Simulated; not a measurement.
# Magnetic orders in HfMnF6

Base system: HfMnF6 (space group Fm-3m, No. 225; a = 8.2371 Å; ferromagnetic; a cell from a computed database, its experimental status unchecked).

Each order is relaxed in cell and atoms; arrows give the starting signs on the magnetic atoms.

The values are results of PBEsol+U (U_eff on d states: Mn 3.90 eV), no SOC, not measurements.

Notes on the quantities. energy relative to the base: σ→0; to 0.01 eV only: unlike meshes or grids.

| variant | energy relative to the base | shortest interatomic distance | band gap |
|---|---|---|---|
| base | 0 meV/atom | 1.999 Å | 4.92 eV |
| ↑↓ start, q = (0, 1/2, 1/2), 16 atoms | 0 meV/atom | 1.999 Å | ___ |
| non-magnetic | +0.61 eV/atom | 1.974 Å | zero |
| ↑↓ start, q = (0, 0, 1/2), 16 atoms | 0 meV/atom | 1.999 Å | 5.34 eV |

### Question
Complete the table.

### Answer

- ↑↓ start, q = (0, 1/2, 1/2), 16 atoms, band gap: 5.06 eV

Other magnetic orders, which the real material may have, were not ruled out. With Hf present, leaving out spin-orbit coupling can change the band edges. No phonon test of stability was made. Where the two band edges lie in opposite spin channels, the gap is a spin-flip gap. Spin-polarised in the final run: ↑↓ start, q = (0, 1/2, 1/2), 16 atoms, base and ↑↓ start, q = (0, 0, 1/2), 16 atoms; the other runs are not. Only the run held non-magnetic is metallic; with moments on Mn, HfMnF6 is an insulator and lower in energy at this level. The U values are a database's picks, fitted on other projectors than the ortho-atomic ones used here.
